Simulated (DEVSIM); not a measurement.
Structure: TiN/SiO2/p-Si capacitor, at 300 K.

| layer (left to right) | material | thickness (nm) | Na (cm⁻³) |
|---|---|---|---|
| 1 | SiO2 | 30.0 | - |
| 2 | Si | 620 | 1.7e18 |

Metal gate on the left, work function 4.7 eV. Fixed charge at the semiconductor interface 1.1e10 cm⁻² (in units of +e); no interface traps.

This is a model device: material constants are rounded textbook-type values typed into the input, and sizes, dopings and lifetimes were drawn at random. Values at 300 K.

```tsv
parameter	SiO2	Si
gap (eV)	9	1.124
affinity (eV)	0.9	4.05
permittivity	3.9	11.7
Nc (cm⁻³)	-	2.86e19
Nv (cm⁻³)	-	3.1e19
```

Simulated with DEVSIM: 1D Poisson equation in equilibrium, Boltzmann statistics, complete ionisation; no quantum confinement or tunnelling. Metal contacts follow the ideal Schottky-Mott rule: no Fermi-level pinning, no interface dipoles.

Task: Give the band bending (positive: bands bend down) and minority sheet density.

Result: 
```json
[
 {"Vg (V)": "-4.5", "ψs (V)": "-0.075", "minority carriers (cm⁻²)": "< 1e8"},
 {"Vg (V)": "-3", "ψs (V)": "-0.056", "minority carriers (cm⁻²)": "< 1e8"},
 {"Vg (V)": "-1.5", "ψs (V)": "-0.030", "minority carriers (cm⁻²)": "< 1e8"},
 {"Vg (V)": "0", "ψs (V)": "0.015", "minority carriers (cm⁻²)": "< 1e8"},
 {"Vg (V)": "1.5", "ψs (V)": "0.102", "minority carriers (cm⁻²)": "< 1e8"},
 {"Vg (V)": "3", "ψs (V)": "0.259", "minority carriers (cm⁻²)": "< 1e8"},
 {"Vg (V)": "4.5", "ψs (V)": "0.486", "minority carriers (cm⁻²)": "< 1e8"},
 {"Vg (V)": "6", "ψs (V)": "0.773", "minority carriers (cm⁻²)": "< 1e8"},
 {"Vg (V)": "7.5", "ψs (V)": "1.016", "minority carriers (cm⁻²)": "2.9e11"}
]
```
